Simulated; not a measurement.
System: cubic perovskite CsCdCl3. Method: PBEsol (PAW).

Numerical settings: plane-wave cutoff 520 eV, 8×8×8 k mesh, Fermi–Dirac smearing 0.01 eV, scalar-relativistic PAW data made under PBE.

The cell is scaled about its equilibrium volume:

```json
[
 {"V (Å³/atom)": "26.480", "P (GPa)": "2.56", "direct gap at Γ (eV)": "2.540", "smallest gap on the k mesh (eV)": "1.771"},
 {"V (Å³/atom)": "27.043", "P (GPa)": "1.60", "direct gap at Γ (eV)": "2.448", "smallest gap on the k mesh (eV)": "1.741"},
 {"V (Å³/atom)": "27.607", "P (GPa)": "0.75", "direct gap at Γ (eV)": "2.358", "smallest gap on the k mesh (eV)": "1.711"},
 {"V (Å³/atom)": "28.170", "P (GPa)": "0.00", "direct gap at Γ (eV)": "2.272", "smallest gap on the k mesh (eV)": "1.680"},
 {"V (Å³/atom)": "28.734", "P (GPa)": "-0.67", "direct gap at Γ (eV)": "2.188", "smallest gap on the k mesh (eV)": "1.649"},
 {"V (Å³/atom)": "29.297", "P (GPa)": "-1.26", "direct gap at Γ (eV)": "2.106", "smallest gap on the k mesh (eV)": "1.617"},
 {"V (Å³/atom)": "29.860", "P (GPa)": "-1.79", "direct gap at Γ (eV)": "2.027", "smallest gap on the k mesh (eV)": "1.585"}
]
```

The fundamental gap (1.68 eV at the equilibrium volume, with added k points) lies elsewhere than Γ–Γ.

Note: the relaxation could not lower the start's symmetry, so the cell can be a saddle point above a distorted one. CsCdCl3 normally crystallises as a hexagonal perovskite with partly face-sharing octahedra, so these gaps belong to the cubic polymorph only.

Spin–orbit coupling is not included.
